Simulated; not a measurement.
A self-consistent single point of VCu3O4 (I-42m, 8 atoms in the cell) with the unnamed code.

Method of the run: LDA (PW92)+U, PAW files made with PBE (plane waves; the unnamed code).

```
CELL_PARAMETERS angstrom
     -2.31236     2.31236     4.55176
      2.31236    -2.31236     4.55176
      2.31236     2.31236    -4.55176
ATOMIC_POSITIONS crystal
  V  0.00000 0.00000 0.00000
  Cu 0.25000 0.75000 0.50000
  Cu 0.75000 0.25000 0.50000
  Cu 0.50000 0.50000 0.00000
  O  0.11159 0.65947 0.00000
  O  0.34053 0.34053 0.45212
  O  0.65947 0.11159 0.00000
  O  0.88841 0.88841 0.54788
```

Reference input (self-consistent single point, DFT, LDA (PW92), plane waves, PAW files made with PBE): basis.ecutwfc = 420 eV; kpoints.mp_grid.grid = 5 5 5; hamiltonian.xc = lda; hamiltonian.pseudopotentials = {kind: paw} (the program's default PAW files); scf.occupations.method = gaussian; scf.occupations.width = 0.136 eV. This run's input differs from it in these lines:

Unnamed-code input:
```diff
@@ -21,2 +21,6 @@
   pseudopotentials: { paw: { folder: ./paw }, kind: paw }
+  hubbard:
+    sites:
+      - { species: V, l: d, u_eff: 3.0 }
+    projectors: ortho-atomic
 scf:
```

Output, abridged:

```
SCF iter   1: F=—  HF=-24745.018287 eV  |F-HF|=—  |Δ(HF+E_count)|=         —  Δρ=8.34e-2  dr2=4.55e0  ethr=3.10e-3  ⟨swp⟩=6.0  Hψ=3147  notcnv=0
all-band conjugate gradients solve this SCF's bands
preconditioner: auto → Resta (q_TF=auto, 2.712 Å⁻¹)
SCF iter   2: F=—  HF=-24744.777962 eV  |F-HF|=—  |Δ(HF+E_count)|=   2.40e-1  Δρ=1.01e-1  dr2=8.04e0  ethr=3.10e-3  ⟨swp⟩=2.3  Hψ=1996  notcnv=0  defer=64
   [... lines left out ...]
SCF iter  14: F=—  HF=-24744.375661 eV  |F-HF|=—  |Δ(HF+E_count)|=   3.56e-8  Δρ=1.17e-5  dr2=1.03e-7  ethr=4.21e-10  ⟨swp⟩=2.0  Hψ=1395  notcnv=0  defer=55
SCF iter  15: F=-24744.375661 eV  HF=-24744.375661 eV  |F-HF|=6.95e-8  |Δ(HF+E_count)|=   1.85e-9  Δρ=9.56e-6  dr2=6.81e-8  ethr=1.06e-10  ⟨swp⟩=8.8  Hψ=3411  notcnv=0
the last iteration of the SCF fills more bands at one k-point than at another …
SCF 1 converged in 15 iterations: F = -24744.375661 eV  dr2 = 6.81e-8
Free energy (F): -24744.375661 eV
Internal energy: -24744.372825 eV  (E = F + TS)
E sigma→0 (E₀):  -24744.374243 eV
Entropy (-TS):   -0.002836 eV (-0.355 meV/atom)
Fermi energy:    9.603220 eV
--- Forces (eV/Å), atoms counted from 1 ---
  atom   1  V      0.00000000     0.00000000    -0.00000000
  atom   2  Cu    -0.00000000     0.00000000     0.00000000
  atom   3  Cu    -0.00000000    -0.00000000     0.00000000
  atom   4  Cu    -0.00000000     0.00000000     0.00000000
  atom   5  O      0.45936693    -0.45936693     0.45631089
  atom   6  O     -0.45936693    -0.45936693    -0.45631089
  atom   7  O     -0.45936693     0.45936693     0.45631089
  atom   8  O      0.45936693     0.45936693    -0.45631089
--- Stress (GPa, compression-positive) ---
      -16.173828       0.000000       0.000000
       -0.000000     -16.173828       0.000000
        0.000000       0.000000     -15.867621
  P = ⅓ Tr σ = -16.0718 GPa (-160.718 kbar)
  The stress holds the Pulay correction. Without it, at fixed plane waves, as pw.x and ABINIT print it: P = -16.6004 GPa
Occupation matrices written to occupation_matrices
```

The run converged in 15 iterations. Against the reference run the pressure goes from -16.42 to -16.07 GPa and the largest force moves little (0.799 to 0.794 eV/Å).

The starting cell comes from a database of computed structures (which also holds hypothetical and non-ambient phases and stackings), without a prior relaxation at this level. Its lattice was rescaled by a random factor within 2.5 % of one. Spin polarisation is off, so a magnetic state, if there is one, cannot be reached. The U value is a test value. It acts on a d shell that is formally empty (V⁵⁺, beside Cu⁺ and O²⁻). With a pressure of about -16 GPa the cell is away from its equilibrium volume at this level. The unnamed code's pressure includes its estimate of the finite-basis (Pulay) stress. Without the estimate this run gives -16.60 GPa.
